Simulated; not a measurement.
Band offsets of CdS less BeTe at a (110) junction, both in the zinc blende type (CdS held in this type, which need not be the stable form) on the lattice of BeTe, plain interfaces, from a 7/7 superlattice relaxed at PBE. Every level ran on that geometry; hybrids on coarser meshes.

Levels used, each named beside its values: PBE (plane waves to 420 eV, PAW); r2SCAN (plane waves to 500 eV, PAW); HSE06 (plane waves to 420 eV, PAW); HSE06 with spin-orbit coupling (plane waves to 420 eV, PAW). Geometries and values that name no level are of the first. Values not marked SOC have no spin–orbit coupling. Its k-point mesh 6×4×1, Fermi–Dirac width 0.01 eV. HSE06 ran on meshes of its own (5×4×5, 4×3×1, 4×3×4); its edges and gaps are taken over the mesh and over extra points off it, mostly where PBE has its edges.

| level | valence offset (eV) | conduction offset (eV) | alignment |
|---|---|---|---|
| PBE | -0.81 | -1.90 | type II |
| r2SCAN | -0.92 | -1.92 | type II |
| HSE06 edges, PBE line-up | … | … | … |
| HSE06 | … | … | – |
| HSE06+SOC | … | … | … |

Q: What belongs in the gaps?

A: 
- HSE06 edges, PBE line-up, valence offset (eV): -1.01
- HSE06 edges, PBE line-up, conduction offset (eV): -1.76
- HSE06 edges, PBE line-up, alignment: type II
- HSE06, valence offset (eV): -1.09
- HSE06, conduction offset (eV): -1.85
- HSE06+SOC, valence offset (eV): -1.39
- HSE06+SOC, conduction offset (eV): -1.84
- HSE06+SOC, alignment: type II

Against the last row, PBE's valence offset differs by +0.58 eV and its conduction offset by -0.06 eV (PBE less that row).
